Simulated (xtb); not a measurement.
xtb 6.7.1, GFN1-xTB: Cu(OMe)(hfac)(tmeda), charge 0, multiplicity 2, 44 atoms. The geometry is a generated start, not checked to be a minimum at this level.

```json
{
  "run_flags": "--grad",
  "method": "GFN1-xTB",
  "--acc": "1 (default)",
  "--etemp (K)": "300 (default)",
  "basis_functions": "142",
  "valence_electrons": "149"
}
```

Charge 0 and multiplicity 2 are set for this test and not shown to be the ground state. GFN-xTB has no spin term: --uhf 1 sets the occupations alone.

One run each on 1 thread. Values of broydamp tried: 0.02, 0.05, 0.1, 0.2, 0.4 (default), 0.6, 0.8, 1.

How does the count of SCC iterations change with broydamp, and where is it least?

Fewest SCC iterations: 0.4 (default) with 11. The count rises to 32 at 0.02. All converge to one solution.

```csv
broydamp,SCC iterations,end
0.02,32,same solution
0.05,29,same solution
0.1,26,same solution
0.2,15,same solution
0.4 (default),11,same solution
0.6,13,same solution
0.8,18,same solution
1,20,same solution
```
